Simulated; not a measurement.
Abridged output:

```
Relaxation: its limit of steps is 50 (relax.max_steps)
Pseudopotential: Mg, paw, valence charge 10
Pseudopotential: B, paw, valence charge 3
Crystal: 3 atoms, lattice volume = 28.868 Å³
Basis set: ecut = 420 eV, 563 PW (Γ), exchange–correlation on 48×48×48 points (8 copies of the dense FFT grid, shifted against one another)
Bands: 12, of which v1, the nominal top of the filled ones, is band 8 counted from 1 (7 counted from 0)
Symmetry: 4 space group operations
k-points: 2037 of 7744
Functional: x = pbe(κ = 0.804, μ = 0.2195149727645171), c = pbe(β = 0.06672455060314922)
SCF iter   1: F=—  HF=-2236.031716 eV  |F-HF|=—  |Δ(HF+E_count)|=         —  Δρ=1.07e-3  dr2=2.02e-4  ethr=1.77e-3  ⟨swp⟩=5.0  Hψ=129358  notcnv=0
SCF iter   2: F=—  HF=-2236.032475 eV  |F-HF|=—  |Δ(HF+E_count)|=   7.59e-4  Δρ=6.61e-4  dr2=9.57e-5  ethr=1.26e-6  ⟨swp⟩=2.9  Hψ=60610  notcnv=0
SCF 1 converged in 8 iterations: F = -2236.032530 eV  dr2 = 4.80e-11
relax step   1: F+E_penalty+E_count = -2236.03253012 eV  Δ(F+E_penalty+E_count) = +0.000e0 eV  max|allowed force component| = 1.245e-3 eV/Å  Δτ_max = 0.0000 Å  (8 SCF iters, accepted)
SCF converged after 8 iterations
Free energy (F): -2236.032530 eV
Internal energy: -2236.010131 eV  (E = F + TS)
E sigma→0 (E₀):  -2236.021331 eV
Entropy (-TS):   -0.022399 eV (-7.466 meV/atom)
Fermi energy:    9.273138 eV
--- Forces (eV/Å), atoms counted from 1 ---
  atom   1  Mg     0.00000000     0.00000000     0.00000000
  atom   2  B     -0.00000000     0.00124530    -0.00000000
  atom   3  B      0.00000000    -0.00124530     0.00000000
--- Stress (GPa, compression-positive) ---
        0.039504       0.000000      -1.236871
        0.000000       0.010084      -0.000000
       -1.236871      -0.000000       0.079578
  P = ⅓ Tr σ = 0.0431 GPa (0.431 kbar)
--- Relaxed structure (1 steps of the walk, 1 accepted, 0 SCFs on fresh bases) ---
  atoms:
    - { symbol: Mg, position: [0.0, 0.0, 0.0] }
    - { symbol: B, position: [0.6666666666500001, 0.33333333330000003, 0.5] }
    - { symbol: B, position: [0.33333333335, 0.6666666667000002, 0.5000000000000001] }
```

Problem. What was computed, and what are the main results?

Solution. MgB2, 3 atoms in the cell, with Kohn–Sham DFT with the PBE functional, run with PAW and 420 eV plane waves, no spin-orbit coupling. The last SCF converged to F = -2236.032530 eV, or -745.3442 eV per atom, at a pressure of 0.04 GPa. The total energy compares only with runs of the same code, potentials and settings.

The cells carry an imposed strain or load. Stability against distortions was not tested. The final runs are not spin-polarised. The cell was made from MgB2 (space group P6/mmm, No. 191) by this change: tensor shear ε_xz = +0.86 %.

Keys are those of the program.
